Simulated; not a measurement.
The starting structures come from a database of crystals and need not be the phases stable at ambient conditions.

By PBEsol, the system below comes out a metal.

```xyz
4
Lattice="3.6227 0.0000 0.0000 0.0000 3.6227 0.0000 0.0000 0.0000 3.6227" Properties=species:S:1:pos:R:3 pbc="T T T"
Ta     0.0000     0.0000     0.0000
Co     0.0000     1.8114     1.8114
Co     1.8114     0.0000     1.8114
Co     1.8114     1.8114     0.0000
```

The cell is taken as given; by PBEsol it stands under a pressure of -7.1 GPa.

Signs of the converged moments (0: under 0.4 μB), in the order of the atoms: 0 0 0 0.

The current flows along the normal of the first two printed cell vectors, the (001) plane of the conventional cell. No spin-orbit coupling; the value is a mean over 0.1 eV about the Fermi level. The run is spin-polarised; it started from parallel moments on Co, lost them and converged to a non-magnetic state, which was not compared with other magnetic states.

Question: Predict the ballistic conductance per area from PBEsol.

Answer: 0.79 × 10¹⁵ S/m² for both spins.
